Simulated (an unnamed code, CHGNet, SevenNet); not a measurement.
Lattice constant a of TiSi₂ (model structure, started from the AlB2 type, P6/mmm, No. 191, 3 atoms in the cell) at several levels of theory

No measured value is used here.

| level (code) | value (Å) |
|---|---|
| CHGNet-r²SCAN | 4.384 |
| SevenNet-0 | 3.965 |
| SevenNet-l3i5 | 4.343 |
| LDA (unnamed code) | 4.299 |
| PBEsol (unnamed code) | 4.331 |
| r²SCAN (unnamed code) | 3.972 |
| r²SCAN+rVV10 (unnamed code) | 3.974 |

The crystal itself was run without spin with LDA, PBEsol, r²SCAN, r²SCAN+rVV10; a magnetic state was not tried in these runs. At every level the cell moved over 20 % in volume from its start. The runs ended in two different shapes of cell, probably two minima in the same group: a wide, flat one (c of 2.5 to 2.6 Å) with LDA, PBEsol, CHGNet-r²SCAN and SevenNet-l3i5, and a narrow, tall one (c of 3.0 to 3.2 Å) with r²SCAN, r²SCAN+rVV10 and SevenNet-0. The jump in a between these two sets is a change of shape, so levels compare directly only within a set. Each level was relaxed from one start only, so which shape is lower in energy was not tested, and a value can belong to the higher minimum of its level. LDA, PBEsol, r²SCAN, r²SCAN+rVV10: the run has no spin polarisation, so it can have missed a magnetic state. Cutoffs differ between the levels. The unnamed code's density-functional and Hartree–Fock values are scalar-relativistic unless marked +SOC, with PAW data made under PBE.

Machine-learned potentials (CHGNet-r²SCAN, SevenNet-0, SevenNet-l3i5) are trained on DFT data: a solid inside that data is no test of them.

A model structure was made by putting elements into a prototype or built by hand; it is no filed structure, need not be a known phase, and can be a saddle point held by its symmetry.

The unnamed code is an electronic-structure program.
